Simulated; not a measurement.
Take BaHfO3 in the cubic perovskite structure (space group Pm-3m, No. 221; a = 4.206 Å) as the base. Axes: x, y, z lie along the cube axes.

Method: plane-wave PAW DFT at the PBE level (unnamed code 420 eV), scalar-relativistic without spin-orbit coupling.

Base values:

```
Item                    Result
-------------------  ---------
Smallest direct gap    3.76 eV
Pressure             -0.1 kbar
Volume per atom       14.88 Å³
```

Now apply this change: tensile biaxial strain of 2.50 % in the plane normal to [111], as in epitaxy on a mismatched substrate; the out-of-plane cell vector and the atoms relax.

### Question
What does the calculation give for the smallest direct gap after the change?

### Answer
The smallest direct gap falls by 0.37 eV (3.76 eV → 3.39 eV).

### Question
What happens to the electron mass?

### Answer
The electron mass comes out as 0.51 mₑ out of plane, 0.47 mₑ in plane (at Γ).

### Question
Predict the new pressure.

### Answer
The pressure (mean of the normal stresses, compression positive) drops by 47.4 kbar, from -0.1 kbar to -47.5 kbar.

### Question
What does the calculation give for the volume per atom after the change?

### Answer
The volume per atom goes up by 0.50 Å³, from 14.88 Å³ to 15.38 Å³.

With Hf present, leaving out spin-orbit coupling can change the band edges. Masses are band curvatures over ±0.01 Å⁻¹ around the edge. Whether these cells are dynamically stable was not tested.
